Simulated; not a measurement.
# Ti2N in the anti-anatase structure (space group I4_1/amd, No. 141)

```
Ti2N
1.0
   -2.05310     2.05310     4.38669
    2.05310    -2.05310     4.38669
    2.05310     2.05310    -4.38669
Ti N
4 2
Direct
  0.98135   0.48135   0.50000
  0.23135   0.23135   0.00000
  0.76865   0.76865   0.00000
  0.51865   0.01865   0.50000
  0.75000   0.25000   0.50000
  0.00000   0.00000   0.00000
```

Level of theory: DFT with PBEsol, PAW potentials and a 420 eV plane-wave cutoff, scalar-relativistic without spin-orbit coupling. Γ-centred 16×16×16 mesh, Fermi–Dirac width 0.05 eV.

| Item | Result |
|---|---|
| Volume per atom | 12.33 Å³ |
| Density | 4.93 g/cm³ |
| Band gap | zero |
| Total energy | -1776.875 eV/atom (σ→0; compares only within this code and set-up) |

No phonon test of stability was made. The final runs are not spin-polarised.
